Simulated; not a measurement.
Terminations of the (100) surface of alpha tin (Sn plane on top), measured from the surface '1x1 canted dihydride'. Atoms come from or go to: Al: fcc Al, B: alpha boron, Bi: rhombohedral Bi, Br: ½ Br2(g), Cl: ½ Cl2(g), Ga: alpha gallium, H: ½ H2(g), N: ½ N2(g), P: black phosphorus, Sb: rhombohedral Sb, Sn: beta tin. ΔE is the energy of forming the row's surface from that one (negative: more stable at these reservoirs); the vacuum level's shift is aligned on the shared bottom. No zero-point or thermal terms. These are constructed structures in small cells; real faces may alloy, dewet or reconstruct in larger ones, and not all known structures of the face are among them. Slabs of about 12 Å, Fermi-Dirac smearing of 0.025 eV. Bottom of the slabs: dihydride, held. Relaxed from the named starts with such symmetry as they have, on meshes of like density; energies extrapolated to zero smearing; spin only where a row says so; no spin-orbit coupling, no U. Brackets mark spin-polarised runs, whose order is one that fits the cell. Where a second, spin-polarised start was run, the lower counts. A dash marks a value that is undefined for that row (no clear gap, or no work function of a gapped slab) or was not read reliably on its mesh.

These are PBE (plane waves to 420 eV, PAW) values and carry that method's errors.

```
surface                                                              atoms added per 1x1  ΔE per 1x1 (eV)  slab gap (eV)  shift of the vacuum level (eV)  work function (eV)
-------------------------------------------------------------------  -------------------  ---------------  -------------  ------------------------------  ------------------
top plane replaced by Ga dimers, 2x1                                  +1 Ga, -2 H, -1 Sn            -0.19              –                           -0.55                   –
top plane replaced by Bi dimers, 2x1                                  +1 Bi, -2 H, -1 Sn            -0.54              –                           -0.37                   –
2x1 dimers with NH2 on every atom (like top atoms buckled by 0.5 Å)                 +1 N            -0.84              –                           -0.86                   –
top plane replaced by B dimers, 2x1                                    +1 B, -2 H, -1 Sn             2.08              –                            0.03                4.73
p(2x2) alternately buckled dimers                                                   -2 H            -0.20              –                           -0.40                   –
top plane replaced by Sb dimers, 2x1                                  -2 H, +1 Sb, -1 Sn                …              –                            0.10                   –
top plane replaced by P dimers, 2x1                                    -2 H, +1 P, -1 Sn                …              –                            0.16                4.76
top plane replaced by Al dimers, 2x1                                  +1 Al, -2 H, -1 Sn             0.15              –                           -0.53                   –
3x1 monohydride and dihydride rows                                              -0.667 H            -0.21           0.29                            0.02                   –
2x1 dimers with Br on every atom                                             +1 Br, -2 H            -1.74              –                            1.21                   –
2x1 dimers with Cl on every atom                                             +1 Cl, -2 H                …              –                            1.55                   –
p(2x1) buckled dimers                                                               -2 H            -0.20              –                           -0.41                   –
```

### Question
What belongs in the gaps?

### Answer

- top plane replaced by Sb dimers, 2x1, ΔE per 1x1 (eV): -0.51
- top plane replaced by P dimers, 2x1, ΔE per 1x1 (eV): -0.09
- 2x1 dimers with Cl on every atom, ΔE per 1x1 (eV): -1.96
